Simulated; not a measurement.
Cell and atoms of amorphous B12Te40:

```xyz
52
Lattice="11.6370 -0.2026 -0.1863 -0.2026 11.3488 0.4897 -0.1863 0.4897 11.2609" Properties=species:S:1:pos:R:3 pbc="T T T"
B      7.4720     2.3853     3.0122
B      2.8083     7.5367     1.1346
B      1.3047     6.7934     1.4759
B      6.7487     5.8734     7.4101
B     -0.0567    10.6102     7.7181
B      5.7907     2.4329     3.2274
B      2.5134    11.5471     8.0475
B      7.8836     6.5260     8.4142
B      8.6874     2.3182     4.1386
B      1.2254    11.4866     6.9269
B      4.1700    11.5461     8.3838
B      5.6980     0.5361     6.9064
Te     8.1172    10.1545     1.2471
Te     6.3899     6.9726     1.2924
Te     7.0954    10.1146     4.0742
Te     8.2565     3.3899     6.0207
Te     5.6669     9.6959     6.6709
Te    11.0983     7.6605     0.4153
Te     1.6975     9.4553     8.6977
Te     0.5342     6.4788     3.6644
Te    10.0780     9.1451     6.3944
Te     5.6137     4.3940     8.5563
Te     7.7820     5.4789    10.5019
Te     5.9530     6.3335     5.4292
Te     2.5440     7.3074     5.4911
Te     3.5754     3.7612     6.5115
Te     5.0791     1.0206     1.5530
Te    10.0533     6.9321     8.1942
Te     6.6635     8.3535     9.0197
Te    10.0605    10.9671     9.1077
Te     4.7533     1.5383     5.0869
Te     4.7802    10.8589    10.4122
Te     1.7457    10.2877     4.8784
Te     1.0068     4.7770     0.4004
Te     8.9962     4.2683     2.8880
Te    11.0212     4.4835     7.0014
Te     2.1164     2.0837     8.9291
Te     4.1654     8.3476     2.7507
Te    10.6252     9.6118     2.4457
Te     1.8942     5.8684     8.0374
Te     8.0330     1.7326     0.8488
Te     4.6782     4.3789     2.8499
Te     8.1914     7.2572     3.9468
Te     1.1915     3.5719     3.0314
Te     7.5191     1.4358     7.8952
Te     4.1237     3.5470     0.2706
Te    -0.1280     1.5682    10.5904
Te     0.5927     2.1200     5.6551
Te     2.1043    10.0732    11.4233
Te     3.9582     7.0051    10.8315
Te     2.1798     0.8580     2.2261
Te    10.0471     0.5621     4.2392
```

The numbers are results of PBE, scalar-relativistic without spin-orbit coupling, PAW (unnamed code default set, large-core Te) (plane waves to 420 eV), not measurements.

A CHGNet melt-quench gave the starting glass, which DFT then relaxed. The hot cell started wider than the set density and was brought back towards it in steps. It is the lowest in DFT energy of 2 quenches. It is a model cell: composition and starting density were chosen by hand, and all elements were melted together. No dispersion term was used. A short ab initio anneal came between quench and relaxation. Its density started from a set value of 5.86 and ended at 5.86 g/cm³. The simulated quench (nominally 120 K/ps over its main leg) is rapid and tends to freeze in more defects than a deposited or slowly cooled glass has. Values belong to this one cell and scatter from quench to quench. The volume was held where the preparation left it and the shape relaxed, at a PBE pressure of 1.6 GPa. Stress components on the final sampling reach 1.7 GPa. On a 2×2×2 Γ-centred mesh force components of up to 0.18 eV/Å stay, since the relaxation ran on one k-point at (1/4, 1/4, 1/4).

Neighbours within B-B 1.98 Å, B-Te 2.58 Å, Te-Te 3.16 Å count as bonded.

Question: Give the coordination numbers, mean bond lengths and angles.

Answer: 
```
Property                                                Result
-----------------------  -------------------------------------
Mean coordination of B              3.83 (2 with 3, 10 with 4)
Mean coordination of Te  2.60 (18 with 2, 20 with 3, 2 with 4)
Mean Te-Te bond           2.945 Å (spread 0.105 Å, 37 counted)
Mean B-Te bond            2.295 Å (spread 0.061 Å, 30 counted)
Mean B-B bond              1.693 Å (spread 0.028 Å, 8 counted)
Bond angle at B                      mean 109.8°, spread 14.5°
Bond angle at Te                     mean 102.5°, spread 25.5°
```
